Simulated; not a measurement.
Take MgS in the rock salt structure (space group Fm-3m, No. 225; a = 5.182 Å) as the base. Axes: x, y, z lie along the cube axes.

Structures relaxed with DFT with PBEsol, PAW potentials and a 420 eV plane-wave cutoff, no SOC.

Base:

Simulated powder pattern, Cu Kα1, λ = 1.54056 Å (kinematic, ideal powder, no thermal factors, no anomalous dispersion; the 14 strongest lines at most, above 2 %, up to 2θ = 90°):

```tsv
2θ (°)	I/Imax (%)	hkl
29.84	3.7	(111)
34.59	100	(200)
49.72	66	(220)
61.98	22	(222)
72.97	9.8	(400)
83.33	27	(420)
```

The change: tensile biaxial strain of 3.00 % in the plane normal to [001], as in epitaxy on a mismatched substrate; the out-of-plane cell vector and the atoms relax.

### Question
How do the reflections move or split?

### Answer

Simulated powder pattern, Cu Kα1, λ = 1.54056 Å (kinematic, ideal powder, no thermal factors, no anomalous dispersion; the 14 strongest lines at most, above 2 %, up to 2θ = 90°):

```csv
2θ (°),d (Å),I/Imax (%),hkl
29.41,3.034,5.3,(111)
33.55,2.669,100,(200)
35.14,2.551,44,(002)
48.18,1.887,33,(220)
49.38,1.844,61,(202)
61.02,1.517,31,(222)
70.52,1.334,9.9,(400)
74.29,1.276,4.2,(004)
80.39,1.193,14,(420)
81.30,1.182,13,(402)
84.02,1.151,12,(204)
```

The indices refer to the base's conventional cell; one index is shown for lines that coincide. The space group is now I4/mmm (No. 139).

Whether these cells are dynamically stable was not tested.
